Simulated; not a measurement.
Wall time of one geometry of anthracene (C14H10) on 8 threads on AMD EPYC 9R45. Gaussian bases, the program's default integral fits (for RI-MP2, def2-universal-jkfit and cc-pVTZ-RIFIT), frozen core in RI-MP2 and CCSD(T), an otherwise idle machine; small jobs can leave threads idle. Runs that failed, didn't converge or took under half a second are not listed.

```
level/basis         basis functions          asked for   time
------------------  ---------------  -----------------  -----
RI-MP2/cc-pVTZ                  560             energy  2.6 s
PBE/def2-TZVPD                  608  energy and forces  3.7 s
r2SCAN/def2-TZVPD               608  energy and forces  5.1 s
PBE0/def2-TZVPD                 608  energy and forces  6.1 s
wB97M-V/def2-TZVPD              608  energy and forces   11 s
CCSD(T)/cc-pVDZ                 246             energy  110 s
```
